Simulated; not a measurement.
Levels about the gap of amorphous Si24O48Ag3 (75 atoms in a cell of 1139 Å³, 2.57 g/cm³; zone centre alone, so wide bands show as single levels with stretches between that a denser mesh fills), at the geometry that PBE relaxed, where it gives -0.9 GPa on a denser mesh. The participation number counts the atoms over which a state spreads; weights are charges in smoothed Voronoi cells. The levels come from a single point, so bond lengths are those of that geometry. Method of the levels: PBE, scalar-relativistic without spin-orbit coupling. Sampling: the zone centre alone; Fermi-Dirac width 0.02 eV; collinear spin, started from a total moment of 1 μB (at the end a net moment of 1.0 μB). In the spin-polarised cell the level spacing at the Fermi energy can part levels of unlike spin. At PBE the levels at both edges of the gap are localised (band-tail or defect states), and the nearest filled and empty levels that spread over more than six atoms lie 2.6 eV apart at the zone centre. The filled one of these is itself still rather localised, so this is no gap between extended bands.

A CHGNet melt-quench gave the starting glass, which DFT then relaxed. O atoms were pushed apart under 1.9 Å during the dynamics, to hinder bonds among them. The hot cell started wider than the set density and was brought back towards it in steps. It is the lowest in DFT energy of 2 quenches. It is a model cell: composition and starting density were chosen by hand, and all elements were melted together. No dispersion term was used. Its density started from a set value of 2.57 and ended at 2.57 g/cm³. Cooling (nominally 480 K/ps over its main leg) ran many orders faster than in experiment, which tends to leave more defects and strain. Values belong to this one cell and scatter from quench to quench. The volume was held where the preparation left it, at a PBE pressure of -0.9 GPa (tension). Stress components on the final sampling reach 3.5 GPa.

| E - E(highest filled), eV | filling | spin | participation number | largest on | weight Si | weight Ag | weight O |
|---|---|---|---|---|---|---|---|
| -1.50 | filled | up | 4.0 | Ag, 2 neighbours | 0.03 | 0.52 | 0.45 |
| -1.50 | filled | dn | 3.9 | Ag, 2 neighbours | 0.03 | 0.52 | 0.45 |
| -1.23 | filled | up | 5.6 | O, 3 neighbours | 0.04 | 0.46 | 0.50 |
| -1.21 | filled | dn | 5.4 | O, 3 neighbours | 0.03 | 0.45 | 0.51 |
| -0.63 | filled | up | 8.1 | Ag, 3 neighbours | 0.24 | 0.36 | 0.40 |
| -0.54 | filled | dn | 6.4 | Ag, 3 neighbours | 0.20 | 0.42 | 0.37 |
| 0.00 | filled | up | 3.7 | Si, 3 neighbours | 0.55 | 0.10 | 0.36 |
| 1.53 | empty | dn | 5.6 | Si, 3 neighbours | 0.48 | 0.11 | 0.41 |
| 2.06 | empty | up | 15.6 | Ag, 3 neighbours | 0.16 | 0.36 | 0.48 |
| 2.22 | empty | dn | 13.8 | Ag, 3 neighbours | 0.25 | 0.31 | 0.44 |
| 2.54 | empty | up | 12.8 | Ag, 3 neighbours | 0.19 | 0.38 | 0.44 |
| 2.56 | empty | dn | 13.9 | Ag, 3 neighbours | 0.19 | 0.37 | 0.44 |
| 3.16 | empty | up | 13.8 | Ag, 2 neighbours | 0.31 | 0.19 | 0.50 |
| 3.16 | empty | dn | 13.8 | Ag, 2 neighbours | 0.31 | 0.19 | 0.50 |

Most localised among these is the filled level at +0.00 eV, on a Si atom, which has 3 neighbours (O 1.65 Å, O 1.65 Å, O 1.72 Å).
